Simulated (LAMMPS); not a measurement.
LAMMPS 22 Jul 2025, classical MD, BKS: SiO2, 98304 atoms.

```text
units metal
atom_style charge
read_data unit.data
replicate 16 16 16
pair_style buck/coul/long 10.0
pair_coeff 1 1 0.0 1.0 0.0
pair_coeff 1 2 18003.7572 0.205205 133.5381
pair_coeff 2 2 1388.7730 0.362319 175.0
kspace_style pppm 0.0001
velocity all create 3000 4928 dist gaussian loop geom
fix 1 all nve
fix 2 all langevin 1500 1500 0.04 9876 zero yes
timestep 0.001
thermo 100
run 300
reset_timestep 0
write_restart start.rst
```

```text
read_restart start.rst
pair_style buck/coul/long 10.0
pair_coeff 1 1 0.0 1.0 0.0
pair_coeff 1 2 18003.7572 0.205205 133.5381
pair_coeff 2 2 1388.7730 0.362319 175.0
kspace_style pppm 0.0001
neighbor 2.0 bin
neigh_modify every 1 delay 0 check yes
fix 1 all nve
timestep 0.001
thermo_style custom step temp pe etotal press
thermo_modify format float %.10g
thermo 100
group probe id 1:48
dump probe probe custom 1000000 forces.txt id fx fy fz
dump_modify probe sort id format float %.8g
run 150
```

box: 116.8 × 116.8 × 116.8 Å.

start: generated ideal β-cristobalite lattice, warmed in an untimed run.

Compared values: energy and forces of the first step, drift over the run.

Hardware: Arm Neoverse V2, 96 cores on 1 socket, no SMT, 1 L3 cache group.

Wall times, medians of two to five repeats, each run alone on the node (launch to exit). Processes are pinned to neighbouring cores unless said otherwise. The build: PyPI wheel: MPICH, OPENMP and OPT packages; another build can shift the numbers. Scratch files lie in a memory file system. A preparatory run goes ahead and isn't timed.

Started as
```bash
# ahead of the timed run: OMP_NUM_THREADS=1 mpirun -np 48 lmp -in in.warm -log none -nocite
OMP_NUM_THREADS=1 mpirun -np 32 lmp -in in.lmp -log log.lammps -nocite
```
(32 ranks, suffix = none (plain styles) (default)) it takes 2.5 s and 5 neighbour list builds.

Q: Estimate the wall time with 1 rank × 32 threads, suffix = omp.

A: About 13 s (3 runs within 1 %): 5.1× as long. The largest move is in long-range solver (Kspace): 0.82 s to 11 s. As resolved by the program: grid of ranks 2 by 4 by 4 against 1 by 1 by 1. Change in the result: energy equal as printed, forces on 48 atoms equal as printed, drift of the total energy equal as printed.
